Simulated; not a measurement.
# SnSe2 under a change: pressure −1 GPa

The reference is SnSe2 in the CdI2 type structure (space group P-3m1, No. 164; a = 3.840 Å, c = 6.007 Å; layered, stacked along the Cartesian z axis).

Perturbation: hydrostatic tension (pressure −1 GPa).

Calculations: PBE-D3(BJ) (PAW, spin-orbit coupling left out). Γ-centred 10×10×6 mesh, Fermi–Dirac width 0.05 eV.

```csv
quantity,base,changed,shift
density,5.99 g/cm³,5.72 g/cm³,-0.27 g/cm³
lattice parameter a,384.0 pm,385.6 pm,+1.55 pm
c/a ratio,1.564,1.618,+0.054
shortest interatomic distance,273.0 pm,273.8 pm,+0.8 pm
enthalpy H = E + PV relative to the base's energy,–,-0.16 eV/atom,–
band gap,0.36 eV,0.60 eV,+0.24 eV
gap character,"indirect, K–Γ (79 % along) → k = (0, 0.400, 1/3) in the run's primitive reciprocal basis","indirect, K–Γ (71 % along) → k = (0, -1/2, 1/3) in the run's primitive reciprocal basis",–
smallest direct gap,0.82 eV,1.00 eV,+0.18 eV
width of the top valence band,1.99 eV,1.55 eV,-0.44 eV
```

Cost of the whole job for the changed cell (relaxation, final SCF and bands): about 50 core-seconds (a rough figure).

Load acts through the strain it causes; cell and atoms are relaxed under it. No phonon test of stability was made.
